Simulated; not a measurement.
zinc-blende BP, cell B32P32, fixed volume of 11.76 Å³/atom; nuclei sampled by path-integral MD with a finite ring of beads (0.4 ps or more). All values below come from PBE (plane waves, PAW). One k-point. By the program's own estimate these rings hold the quantum spread of harmonic modes up to 900 cm⁻¹ to 2.4 % at the worst; if the kinetic energy errs by twice that share (a guess), it is low by up to some 4.3 meV.

```csv
T (K),beads,3k_BT/2 (meV),quantum kinetic energy (meV/atom),its block error (meV)
100,14,12.9,?,0.14
300,6,38.8,60.2,0.29
600,5,77.6,89.5,0.10
```

Q: Use an Einstein model of the phonons, K = (3/4)ħω coth(ħω/2k_BT), fixed at the 300 K row, to predict the withheld kinetic energy.

A: K = 60.2 meV at 300 K needs ħω = 70 meV. At 100 K this gives 52.8 meV; the path-integral run gave 50.4 meV, 2.4 meV below the model. That is within the block and bead errors together.
